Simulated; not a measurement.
A structure of GaN 3C slid on a shuffle plane (in a parent form that need not be the stable one) off equilibrium:

```
CELL_PARAMETERS angstrom
      3.21627     0.00000     0.00000
     -1.60813     2.78537     0.00000
      0.00000     2.78537    15.75644
ATOMIC_POSITIONS crystal
  Ga 0.00000 0.00000 0.00000
  N  0.93750 0.87500 0.12500
  Ga 0.25000 0.50000 0.16667
  N  0.18750 0.37500 0.29167
  Ga 0.50000 0.00000 0.33333
  N  0.43750 0.87500 0.45833
  Ga 0.75000 0.50000 0.50000
  N  0.68750 0.37500 0.62500
  Ga 0.00000 0.00000 0.66667
  N  0.93750 0.87500 0.79167
  Ga 0.25000 0.50000 0.83333
  N  0.68750 0.37500 0.95833
```

Computed with PBE (plane waves to 420 eV, PAW). Scalar-relativistic, without spin–orbit coupling. Its k-point mesh 9×9×2, Fermi–Dirac width 0.01 eV.

Q: What forces act on the atoms (eV/Å, in the order given)?

A: 
| atom | Fx | Fy | Fz |
|---|---|---|---|
| Ga1 | 0.000 | -0.475 | 0.450 |
| N2 | 0.000 | 0.019 | 0.226 |
| Ga3 | 0.000 | 0.004 | -0.169 |
| N4 | 0.000 | 0.001 | 0.150 |
| Ga5 | 0.000 | 0.000 | -0.147 |
| N6 | 0.000 | 0.002 | 0.145 |
| Ga7 | 0.000 | 0.002 | -0.150 |
| N8 | 0.000 | 0.010 | 0.114 |
| Ga9 | 0.000 | 0.092 | -0.242 |
| N10 | 0.000 | 0.477 | -0.264 |
| Ga11 | 0.000 | 0.060 | 0.245 |
| N12 | 0.000 | -0.192 | -0.357 |
